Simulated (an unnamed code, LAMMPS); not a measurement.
## Σ163 (991) [1-10] symmetric tilt, annealed from start 1, in Si (diamond structure)

Cell 49.38 × 15.47 × 25.92 Å, Si960, 960 atoms. Prepared with modified Tersoff potential of Kumagai et al. (Si.tersoff.mod) (LAMMPS): 40 ps at 1250 K, cooling over 40 ps and minimisation with the cell free along the normal, at the potential's lattice parameter; then scaled to the PBE one. 

That structure was relaxed on with PBE, support functions at accuracy medium on the grid of 420 eV in the unnamed code. Basis: localised support functions (accuracy medium) on a full density matrix. k-points: zone centre alone; occupations: Fermi-Dirac, 0.020 eV; spin polarisation not allowed. No spin-orbit coupling.

Geometry partly relaxed: the largest remaining force component is 0.499 eV/Å.

Question: What does DFT change in the classical structure?

Answer: The energy falls by 6.3 meV an atom over 14 steps; atoms move by 0.104 Å root mean square, 1.33 Å at most.
| quantity | classical minimum | after DFT steps |
|---|---|---|
| 3-fold atoms (%) | 0.3 | 0.4 |
| 4-fold atoms (%) | 98.0 | 98.8 |
| 5-fold atoms (%) | 1.6 | 0.8 |
| 6-fold atoms (%) | 0.1 | 0.0 |
| spread of bond angles (°) | 7.9 | 7.4 |
| energy over the crystal(s), each by its own level (eV/atom) | 0.087 | 0.073 |
